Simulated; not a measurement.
Consider BeTe in the zinc blende structure (space group F-43m, No. 216; a = 5.664 Å). Axes: x, y, z lie along the cube axes.

The values are results of Kohn–Sham DFT with the PBE functional, run with PAW and 420 eV plane waves, no spin-orbit coupling, not measurements.

Strains are applied to the cell and any free atomic positions relax.

One change was made to it. Results:

The smallest direct gap decreases by 0.015 eV, from 3.64 eV to 3.63 eV; the valley order (the lowest conduction-band minima on the path, energy above the VBM, named in the base's zone) becomes X along [010] 2.02 eV; X along [001] 2.05 eV; L along [111] 3.02 eV (base: X along ⟨100⟩ 2.03 eV; L along ⟨111⟩ 3.04 eV).

**Question.** Name the change that was made.
A) uniaxial strain ε_zz = +3.00 %
B) uniaxial strain ε_zz = +0.50 %
C) uniaxial strain ε_zz = +2.00 %
D) uniaxial strain ε_zz = +1.50 %

**Answer.** B, uniaxial strain ε_zz = +0.50 %. For comparison, the valley order in the other runs: uniaxial strain ε_zz = +1.50 % gives X along [010] 2.00 eV; X along [001] 2.10 eV; L along [111] 2.97 eV; uniaxial strain ε_zz = +2.00 % gives X along [010] 2.00 eV; X along [001] 2.13 eV; L along [111] 2.94 eV; uniaxial strain ε_zz = +3.00 % gives X along [010] 1.98 eV; X along [001] 2.17 eV; L along [111] 2.88 eV; Γ 3.43 eV.

Spin-orbit coupling, missing from the scalar runs, can matter with Te. Whether these cells are dynamically stable was not tested.
